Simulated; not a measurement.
A periodic model of amorphous In24O37Cu2:

```xyz
63
Lattice="9.4130 -0.1656 0.0132 -0.1656 9.8184 0.1258 0.0132 0.1258 9.5943" Properties=species:S:1:pos:R:3 pbc="T T T"
In     6.9893     3.1157     9.5415
In     7.5359     6.4842     9.2603
In     5.3133     7.8968     1.9288
In     2.4989     5.2872     2.8302
In     4.1355     5.0612     9.3127
In     2.8991     6.8915     6.2851
In     1.7135     9.3178     3.3641
In     0.0995     1.7686     6.8123
In     0.6468     0.2156     0.0316
In     9.2309     4.6525     4.6344
In     5.8696     4.6618     2.8177
In     0.6760     3.1477     1.0946
In     4.4409     8.8858     8.5863
In     8.7438     7.3452     2.6507
In     5.3959     9.6649     4.7263
In     3.3094     2.2597     8.1700
In     6.4449     6.4103     5.5287
In     7.6877     1.1004     2.7296
In     4.0731     1.7124     2.1206
In     9.2752     7.8623     6.4637
In     1.9241     7.1628     0.2807
In     6.6745     2.8278     6.0799
In     3.4024     3.7523     5.4427
In     0.8345     4.6763     7.9842
O      8.7514     4.5028     9.5060
O      4.4974     5.6923     5.5598
O      8.9653     3.6081     6.4366
O      4.6866     2.3667     6.4123
O      6.3269     8.3717     9.5699
O      2.0902     4.9505     0.6054
O      2.9037     4.2797     7.5708
O      6.1301     4.9118     8.7692
O      7.1068     6.3000     1.8496
O      7.4482     7.1109     7.2065
O      3.4803     8.6151     0.9590
O     -0.0853     7.9369     0.4660
O      6.9518     4.4224     4.6773
O      6.6605     2.9205     2.0396
O      1.0757     6.7264     7.6340
O      4.2476     8.8860     6.3651
O      3.6164     6.9505     8.4068
O      3.5575     0.5382     4.0893
O      0.6801     4.0199     2.9369
O      9.0336     9.5706     7.7660
O      1.9284     5.2859     4.9720
O      2.8402     0.2304     7.9229
O      8.5800     6.6610     4.6975
O      4.4826     2.6824     0.2238
O      8.9910     9.3624     3.1867
O      1.1552     2.4249     8.6921
O      5.9502     7.8010     3.9940
O      1.9810     1.9072     5.8565
O      8.5706     1.4318     0.8457
O      1.9729     1.1573     1.6286
O      1.5373     7.2452     2.5542
O      4.3925     5.8794     1.8471
O      7.2336     1.1633     4.8443
O      1.6354     8.4776     5.3970
O      5.7095     0.2591     2.3862
O      3.9319     3.5673     3.3239
O      7.3352     1.8452     7.8471
Cu     3.0574     0.3840     5.9970
Cu     7.0408     0.0845     8.4811
```

These are PBE, scalar-relativistic without spin-orbit coupling (plane waves to 420 eV, PAW) values and carry that method's errors.

Preparation: random packing, a CHGNet melt and quench, and a DFT relaxation. O atoms were pushed apart under 1.9 Å during the dynamics, to hinder bonds among them. The hot cell started wider than the set density and was brought back towards it in steps. It is the lowest in DFT energy of 2 quenches. It is a model cell: composition and starting density were chosen by hand, and all elements were melted together. No dispersion term was used. Its density started from a set value of 6.51 and ended at 6.51 g/cm³. The simulated quench (nominally 280 K/ps over its main leg) is rapid and tends to freeze in more defects than a deposited or slowly cooled glass has. Values belong to this one cell and scatter from quench to quench. The volume was held where the preparation left it and the shape relaxed, at a PBE pressure of 0.8 GPa. Stress components on the final sampling reach 0.9 GPa. On a 2×2×2 Γ-centred mesh force components of up to 0.73 eV/Å stay, since the relaxation ran on the zone centre alone.

Bonds are counted up to In-In 3.12 Å, In-O 2.64 Å, In-Cu 3.01 Å, O-O 1.58 Å, O-Cu 2.38 Å, Cu-Cu 2.90 Å. Two cations that share two anions don't count as bonded, nor two that share one unless they lie closer than In-In 3.04 Å, In-Cu 2.93 Å, Cu-Cu 2.82 Å.

Q: Give the coordination numbers, mean bond lengths and angles.

A: 
```json
{
 "Mean coordination of In by anions": "5.42 (14 with 5, 10 with 6); 2 close contacts or bonds to cations besides",
 "Mean coordination of O": "3.73 (12 with 3, 23 with 4, 2 with 5)",
 "Mean coordination of Cu by anions": "4.00 (1 with 3, 1 with 5); 2 close contacts or bonds to cations besides",
 "Mean In-O bond": "2.214 Å (spread 0.102 Å, 130 counted)",
 "Mean O-Cu bond": "2.010 Å (spread 0.170 Å, 8 counted)",
 "Mean In-Cu close contact": "2.760 Å (spread 0.122 Å, 2 counted)",
 "Bond angle at In": "mean 104.5°, spread 28.6°",
 "Bond angle at O": "mean 109.7°, spread 17.3°",
 "Bond angle at Cu": "mean 106.8°, spread 35.0°"
}
```

Q: List the pairs of like atoms that count as bonded by the rules above.

A: There are none by these rules.
